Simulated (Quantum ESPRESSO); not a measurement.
# Converging the plane-wave cutoff: Al3Sc (P4mm, 4 atoms in the cell)

```
CELL_PARAMETERS angstrom
      4.08770     0.00000     0.00000
      0.00000     4.08770     0.00000
      0.00000     0.00000     4.08770
ATOMIC_POSITIONS crystal
  Sc 0.00000 0.00000 0.01223
  Al 0.00000 0.50000 0.50000
  Al 0.50000 0.00000 0.50000
  Al 0.50000 0.50000 0.00000
```

Method: PBE, GBRV 1.5 ultrasoft (PBE) pseudopotentials (plane waves; Quantum ESPRESSO 7.5).

Base settings: ecutwfc = 50 Ry; ecutrho = 400 Ry; occupations = smearing; smearing = fd; degauss = 0.0073499 Ry; potentials = {Sc: sc_pbe_v1.uspp.F.UPF, Al: al_pbe_v1.uspp.F.UPF}; K_POINTS = automatic 3 3 3 0 0 0; conv_thr = 1e-10 Ry; mixing_beta = 0.7.

Moved along: ecutrho.

The second cell is the first with its lattice scaled by 0.98.

The mesh stays at the base's, so the ladder's end is converged at best in this setting alone.

Only quantities that move along the ladder and can be compared are tabulated.

The count of work is k-points × plane waves × bands × iterations; it is no time. 

The starting cell has typed, rounded lattice constants, without a prior relaxation at this level. Its lattice was rescaled by up to half a per cent. One atom was moved a little off its site on purpose. Without a gap this mesh is coarse (it stands for a supercell whose shortest vector is 12 Å).

Steps (ecutwfc): 17.5 Ry; 20 Ry; 22 Ry; 25 Ry; 28 Ry; 30 Ry; 35 Ry; 40 Ry; 45 Ry; 50 Ry; 55 Ry; 60 Ry; 68 Ry; 75 Ry; 88 Ry; 100 Ry; 120 Ry.

Q: What is the coarsest ecutwfc that holds the energy of the compressed cell less the first within 0.5 meV/atom of the last step, with all finer ones?

A: 25 Ry, at 0.10 of the last step's count of work; the step before is off by 1.0 meV/atom.

Q: What is the coarsest ecutwfc that holds the free energy within 2 meV/atom of the last step, with all finer ones?

A: 40 Ry, at 0.19 of the last step's count of work; the step before is off by 3.3 meV/atom.

Q: What is the coarsest ecutwfc that holds the pressure within 0.5 GPa of the last step, with all finer ones?

A: 25 Ry, at 0.10 of the last step's count of work; the step before is off by 0.62 GPa.

```csv
ecutwfc,free energy less the last step's (meV/atom),energy of the compressed cell less the first (meV/atom),pressure (GPa),count of work / last
17.5 Ry,50.87,28.35,0.19,0.040
20 Ry,30.76,26.01,0.31,0.072
22 Ry,18.45,26.68,0.50,0.067
25 Ry,8.87,25.68,0.84,0.10
28 Ry,5.28,25.80,1.06,0.11
30 Ry,4.56,25.80,1.10,0.13
35 Ry,3.27,25.79,1.07,0.16
40 Ry,1.77,25.73,1.08,0.19
45 Ry,1.00,25.72,1.12,0.25
50 Ry,0.82,25.69,1.13,0.27
55 Ry,0.64,25.69,1.12,0.26
60 Ry,0.44,25.68,1.12,0.36
68 Ry,0.28,25.67,1.13,0.46
75 Ry,0.23,25.67,1.13,0.53
88 Ry,0.12,25.67,1.12,0.53
100 Ry,0.08,25.66,1.13,0.88
120 Ry,0.00,25.66,1.12,1.0
```

The energy difference between the two cells stays within 1 meV/atom of the last step's from 25 Ry on, the total only from 50 Ry on: much of the error is common to both cells and cancels.
